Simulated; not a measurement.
## (Al,Ga,In)P: Al$_{2}$Ga$_{3}$In$_{3}$P$_{8}$

A 32-atom cell of (Al,Ga,In)P started in the zinc blende structure, site fractions Al 0.250, Ga 0.375, In 0.375, short-range order -0.08 among the nearest mixed sites of the first mixed sublattice (0 is random, a negative value favours unlike neighbours), space group P1 at the end.

The mixing enthalpy is taken against the end members in the zinc blende type, relaxed in the same cell and mesh.

Calculation: PBE (plane waves to 420 eV, PAW). Spin–orbit coupling is left out; PBE gaps are too small against experiment. Its k-point mesh 3×3×3, Fermi–Dirac width 0.01 eV.

volume per atom: 22.81 Å³
Ga–P bonds (within 1.22 times the sum of covalent radii): 2.404 Å on average, from 2.385 to 2.423 (24)
In–P bonds (within 1.22 times the sum of covalent radii): 2.554 Å on average, from 2.531 to 2.575 (24)
Al–P bonds (within 1.22 times the sum of covalent radii): 2.397 Å on average, from 2.362 to 2.432 (16)
mixing enthalpy per site of the mixed sublattice: 34 meV
departure of the mean lattice parameter from Vegard's line: under 0.15 %, inside the noise of the relaxations
PBE gap over the mesh and listed points off it: 1.30 eV

```xyz
32
Lattice="-5.6646 5.6673 5.6751 5.6635 -5.6667 5.6734 5.6748 5.6769 -5.6745" Properties=species:S:1:pos:R:3 pbc="T T T"
Ga     5.6746     2.7918    -2.8375
Al     5.6671     0.0196     0.0086
Al     5.6657    -2.7820     2.8356
In     2.7940     5.6251    -2.8399
In    -0.0008     0.0023    -0.0025
Ga     2.8388     2.8392     0.0550
Ga     2.8790     0.0447     2.8359
Ga     5.5684     2.7907     2.8407
In     2.8346    -2.8334     5.6298
Al     0.0071     5.6575     0.0102
Ga     0.1056     2.8860     2.8409
Ga     2.7914     5.6321     2.8379
In    -0.0015    -0.0002     5.6744
Al     2.8380     2.8372     5.6424
In    -2.7884     5.7173     2.8363
In    -2.8299     2.8334     5.7208
P      1.4220    -1.3956     4.0769
P      6.9389     1.4348     1.4084
P      1.3466     4.1685    -1.3059
P     -1.3449     1.5043     4.1454
P      1.5051     1.4708     1.4837
P      4.1683     4.2076     1.4857
P      4.2381     1.3911     4.3044
P     -4.3210     4.1606     4.1489
P     -1.2647     4.2452     1.4126
P      1.3521     6.9884     1.4774
P      1.4350     4.2852     4.3062
P      4.2450    -4.2668     4.0669
P      1.4188     1.5921     7.0827
P      4.2520     4.0922    -4.2695
P      4.3219     1.5031    -1.3061
P      4.3276    -1.3125     1.4816
```
